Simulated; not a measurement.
A junction of Si and AlP (zinc blende or diamond type) with the (110) plane, the lattice of Si, an extra in-plane strain of -2 %, plain interfaces has a valence offset of -1.05 eV and a conduction offset of +0.02 eV (AlP less Si; cell of 7/7 layers).

Plane-wave PAW runs of the program at 420 eV without spin–orbit coupling: superlattices relaxed at PBE give the line-up of the potential, and HSE06 the edges of the strained bulks, on coarser meshes and at the points of PBE's edges. Conduction edges are the lowest valleys, and lattices are PBE's, which mostly lie over measured ones. Materials are held in the type named, stable or not, and perovskites are cubic and untilted by symmetry.

The pair is picked from cases where an offset moves by 0.05 eV or more; larger jumps than 0.2 eV per 1 % of strain, or 0.6 eV, are left out as doubtful line-ups.

Problem. How do they change on going to an extra in-plane strain of +1 %, all else kept?

Solution. The valence offset moves by -0.06 eV to -1.11 eV, and the conduction offset moves by +0.07 eV to +0.09 eV.
